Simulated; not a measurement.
A self-consistent single point of TiS2 (P1, 3 atoms in the cell) with the unnamed code.

Computed with PBE (plane waves, PAW; the unnamed code).

The change in words: atoms moved at random. Reference geometry:
```
CELL_PARAMETERS angstrom
      1.66988    -2.89231     0.00000
      1.66988     2.89231     0.00000
      0.00000     0.00000     5.58258
ATOMIC_POSITIONS crystal
  Ti 0.00000 0.00000 0.00000
  S  0.33333 0.66667 0.25000
  S  0.66667 0.33333 0.75000
```

Reference input (self-consistent single point, DFT, PBE, plane waves, default PAW files): basis.ecutwfc = 420 eV; kpoints.mp_grid.grid = 11 11 6; hamiltonian.xc = pbe; hamiltonian.pseudopotentials = {kind: paw} (the program's default PAW files); scf.occupations.method = fermi_dirac; scf.occupations.width = 0.1 eV. This run's input differs from it in these lines:

Unnamed-code input:
```diff
@@ -7,5 +7,5 @@
   atoms:
-    - { symbol: Ti, position: [0.000000, 0.000000, 0.000000] }
-    - { symbol: S, position: [0.333333, 0.666667, 0.250000] }
-    - { symbol: S, position: [0.666667, 0.333333, 0.750000] }
+    - { symbol: Ti, position: [0.017459, 0.010674, 0.001643] }
+    - { symbol: S, position: [0.331414, 0.681944, 0.252508] }
+    - { symbol: S, position: [0.651127, 0.307382, 0.745849] }
 basis:
```

Log, with long lists cut:

```
SCF iter   1: F=—  HF=-4307.573357 eV  |F-HF|=—  |Δ(HF+E_count)|=         —  Δρ=3.19e-3  dr2=9.92e-3  ethr=1.77e-3  ⟨swp⟩=5.0  Hψ=31634  notcnv=0
all-band conjugate gradients solve this SCF's bands
preconditioner: auto → Kerker (q_TF=auto, 2.384 Å⁻¹)
SCF iter   2: F=—  HF=-4307.571885 eV  |F-HF|=—  |Δ(HF+E_count)|=   1.47e-3  Δρ=1.55e-3  dr2=2.53e-3  ethr=4.14e-5  ⟨swp⟩=1.0  Hψ=8739  notcnv=0
SCF iter   3: F=—  HF=-4307.571895 eV  |F-HF|=—  |Δ(HF+E_count)|=   1.07e-5  Δρ=2.27e-4  dr2=9.95e-5  ethr=1.05e-5  ⟨swp⟩=1.6  Hψ=6121  notcnv=0
SCF iter   4: F=—  HF=-4307.571930 eV  |F-HF|=—  |Δ(HF+E_count)|=   3.48e-5  Δρ=8.51e-5  dr2=6.10e-6  ethr=4.15e-7  ⟨swp⟩=2.4  Hψ=7773  notcnv=0
SCF iter   5: F=—  HF=-4307.571931 eV  |F-HF|=—  |Δ(HF+E_count)|=   7.88e-7  Δρ=2.35e-5  dr2=5.91e-7  ethr=2.54e-8  ⟨swp⟩=2.0  Hψ=7978  notcnv=0
SCF iter   6: F=-4307.571931 eV  HF=-4307.571931 eV  |F-HF|=1.62e-8  |Δ(HF+E_count)|=   2.58e-7  Δρ=5.88e-6  dr2=3.38e-8  ethr=4.17e-10  ⟨swp⟩=5.2  Hψ=20855  notcnv=0
SCF 1 converged in 6 iterations: F = -4307.571931 eV  dr2 = 3.38e-8
Free energy (F): -4307.571931 eV
Internal energy: -4307.554880 eV  (E = F + TS)
E sigma→0 (E₀):  -4307.563405 eV
Entropy (-TS):   -0.017051 eV (-5.684 meV/atom)
Fermi energy:    8.626635 eV
--- Forces (eV/Å), atoms counted from 1 ---
  atom   1  Ti    -0.22175385     0.20471218    -0.15171789
  atom   2  S     -0.20914423    -0.38913578     0.48954831
  atom   3  S      0.43090931     0.18442311    -0.33787796
--- Stress (GPa, compression-positive) ---
        5.587562      -0.779188      -2.511460
       -0.779188       7.167017      -2.223690
       -2.511460      -2.223690       6.615257
  P = ⅓ Tr σ = 6.4566 GPa (64.566 kbar)
  The stress holds the Pulay correction. Without it, at fixed plane waves, as pw.x and ABINIT print it: P = 6.4464 GPa
```

The run converged in 6 iterations. Against the reference run the free energy goes up by 7.1 meV/atom, the pressure goes from 7.30 to 6.46 GPa and the largest force goes from 0.605 to 0.659 eV/Å.

The starting cell has typed, rounded lattice constants, without a prior relaxation at this level. Its lattice was rescaled by a random factor within 2.5 % of one. For this run, on top of that: atoms moved at random. Spin polarisation is off, so a magnetic state, if there is one, cannot be reached. With a pressure of about 6 GPa the cell is away from its equilibrium volume at this level. The unnamed code's pressure includes its estimate of the finite-basis (Pulay) stress.
